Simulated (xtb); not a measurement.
xtb 6.7.1, GFN1-xTB: Cu(NMe2)(hfac)(dme), charge 0, multiplicity 2, 40 atoms. The geometry is a generated start, not checked to be a minimum at this level.

```
Item                                                                                                           Result
------------------------  -------------------------------------------------------------------------------------------
method                                                                                                       GFN1-xTB
--acc                                                                                                     1 (default)
--etemp (K)                                                                                             300 (default)
detailed input (--input)  none: ANC optimiser, Lindh (1995) Hessian, microcycle=20, maxdispl=1.0, hlow=0.01 (default)
basis functions                                                                                                   132
valence electrons                                                                                                 143
```

Charge 0 and multiplicity 2 are set for this test and not shown to be the ground state. GFN-xTB has no spin term: --uhf 1 sets the occupations alone.

The structure is relaxed from this start with --opt LEVEL for the levels crude, sloppy, loose, lax, normal, tight, vtight, extreme, once each. Up to the end of the extreme run atoms move by at most 1.7 Å along an axis.

### Question
Which level is enough to come within 5 meV of the tightest end point?

### Answer
lax: 43 cycles against 147, ending 3.9 meV above.

```csv
level,cycles,energy above the extreme run (meV),gradient norm (eV/Å)
crude,6,82,0.23
sloppy,8,76,0.14
loose,27,24,0.17
lax,43,3.9,0.12
normal,49,2.5,0.022
tight,68,0.61,0.0084
vtight,104,under 0.01,0.0061
extreme,147,—,0.0012
```
